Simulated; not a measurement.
Structures of equal composition on the (111) surface of fcc Rh: a pseudomorphic layer of W in the host's stacking; a pseudomorphic layer of W in the other hollow. The slabs share one bottom face, and each structure is named by its start. These are constructed structures in small cells; real faces may alloy, dewet or reconstruct in larger ones, and not all known structures of the face are among them. Slabs of about 11 Å, Fermi-Dirac smearing of 0.1 eV. Bottom of the slabs: a bare face, its two planes held. Relaxed from the named starts with such symmetry as they have, on meshes of like density; energies extrapolated to zero smearing; spin only where a row says so; no spin-orbit coupling, no U. Brackets mark spin-polarised runs, whose order is one that fits the cell.

Level of theory: PBE (plane waves to 420 eV, PAW).

Problem. Rank these by energy per 1x1 cell (lowest first), as PBE gives it.

Solution. a pseudomorphic layer of W in the other hollow (0.000 eV), a pseudomorphic layer of W in the host's stacking (0.054 eV)
